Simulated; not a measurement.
MgSe: pressure series

Base system: MgSe in the rock salt structure (space group Fm-3m, No. 225).

```yaml
crystal:
  lattice:
    - [0.00000, 2.75402, 2.75402]
    - [2.75402, 0.00000, 2.75402]
    - [2.75402, 2.75402, 0.00000]
  atoms:
    - { symbol: Mg, position: [0.00000, 0.00000, 0.00000] }
    - { symbol: Se, position: [0.50000, 0.50000, 0.50000] }
```

Cell and atoms are relaxed at each pressure.

Level of theory: PBE, PAW, 420 eV (scalar-relativistic without spin-orbit coupling).

```json
[
 {"variant": "base", "width of the top valence band": "2.46 eV", "lattice parameter a": "5.508 Å", "band gap": "1.77 eV", "electron mass": "0.48 mₑ along k, 0.24 mₑ across (at X)"},
 {"variant": "pressure −2 GPa", "width of the top valence band": "2.36 eV", "lattice parameter a": "5.574 Å", "band gap": "1.71 eV", "electron mass": "0.47 mₑ along k, 0.24 mₑ across (at X)"},
 {"variant": "pressure −1 GPa", "width of the top valence band": "___", "lattice parameter a": "___", "band gap": "___", "electron mass": "0.48 mₑ along k, 0.24 mₑ across (at X)"},
 {"variant": "pressure 0.9 GPa", "width of the top valence band": "2.50 eV", "lattice parameter a": "5.482 Å", "band gap": "1.80 eV", "electron mass": "0.48 mₑ along k, 0.24 mₑ across (at X)"},
 {"variant": "pressure 2.1 GPa", "width of the top valence band": "2.55 eV", "lattice parameter a": "5.449 Å", "band gap": "1.83 eV", "electron mass": "0.49 mₑ along k, 0.24 mₑ across (at X)"},
 {"variant": "pressure 4.5 GPa", "width of the top valence band": "2.65 eV", "lattice parameter a": "5.390 Å", "band gap": "1.88 eV", "electron mass": "0.49 mₑ along k, 0.24 mₑ across (at X)"},
 {"variant": "pressure 9 GPa", "width of the top valence band": "2.81 eV", "lattice parameter a": "5.298 Å", "band gap": "1.97 eV", "electron mass": "0.50 mₑ along k, 0.24 mₑ across (at X)"},
 {"variant": "pressure 15 GPa", "width of the top valence band": "3.01 eV", "lattice parameter a": "5.199 Å", "band gap": "2.06 eV", "electron mass": "0.51 mₑ along k, 0.24 mₑ across (at X)"},
 {"variant": "pressure 22.5 GPa", "width of the top valence band": "3.22 eV", "lattice parameter a": "5.100 Å", "band gap": "2.15 eV", "electron mass": "0.52 mₑ along k, 0.24 mₑ across (at X)"},
 {"variant": "pressure 30 GPa", "width of the top valence band": "3.41 eV", "lattice parameter a": "5.019 Å", "band gap": "2.22 eV", "electron mass": "0.53 mₑ along k, 0.24 mₑ across (at X)"}
]
```

**Question.** Complete the table.

**Answer.** 
- pressure −1 GPa, width of the top valence band: 2.41 eV
- pressure −1 GPa, lattice parameter a: 5.540 Å
- pressure −1 GPa, band gap: 1.74 eV

Load acts through the strain it causes; cell and atoms are relaxed under it. Effective masses come from finite differences of ±0.01 Å⁻¹. Along k means along the line from Γ to the band edge. Whether these cells are dynamically stable was not tested. No other phases were tried under pressure.
